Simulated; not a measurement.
## What pressure 15 GPa does to ZnF2

The reference is ZnF2 in the rutile structure (space group P4_2/mnm, No. 136; a = 4.801 Å, c = 3.175 Å).

The change: a hydrostatic pressure of 15 GPa.

Computed with an electronic-structure code, PBE, PAW, cutoff 420 eV, without spin-orbit coupling. k-mesh 7×7×10 (Γ-centred); smearing 0.05 eV (Fermi–Dirac).

| quantity | base | changed | shift |
|---|---|---|---|
| volume per atom | 12.20 Å³ | 10.85 Å³ | -1.35 Å³ |
| density | 4.69 g/cm³ | 5.28 g/cm³ | +0.583 g/cm³ |
| lattice parameter a | 4.801 Å | 4.574 Å | -0.2275 Å |
| c/a ratio | 0.661 | 0.680 | +0.019 |
| shortest interatomic distance | 2.067 Å | 1.956 Å | -0.111 Å |
| band gap | 3.52 eV | 3.63 eV | +0.11 eV |
| width of the top valence band | 1.09 eV | 1.37 eV | +0.28 eV |
| electron mass | 0.41 mₑ along c, 0.45 mₑ across (at Γ) | 0.41 mₑ along c, 0.45 mₑ across (at Γ) | – |
| valence-band top at Γ (three highest levels, from the VBM) | – | 0.00, -0.51, -0.51 eV | – |

Final structure:

```xyz
6
Lattice="4.5736 0.0000 0.0000 0.0000 4.5736 0.0000 0.0000 0.0000 3.1122" Properties=species:S:1:pos:R:3 pbc="T T T"
Zn     0.0000     0.0000     0.0000
Zn     2.2868     2.2868     1.5561
F      1.3828     1.3828     0.0000
F      3.6696     0.9040     1.5561
F      0.9040     3.6696     1.5561
F      3.1908     3.1908     0.0000
```

Load acts through the strain it causes; cell and atoms are relaxed under it. Effective masses come from finite differences of ±0.01 Å⁻¹. The relaxation kept the rutile symmetry, so the changed column describes compressed rutile; real ZnF2 leaves this structure for other phases well below 15 GPa. Stability against distortions was not tested. Competing high-pressure phases were not computed.
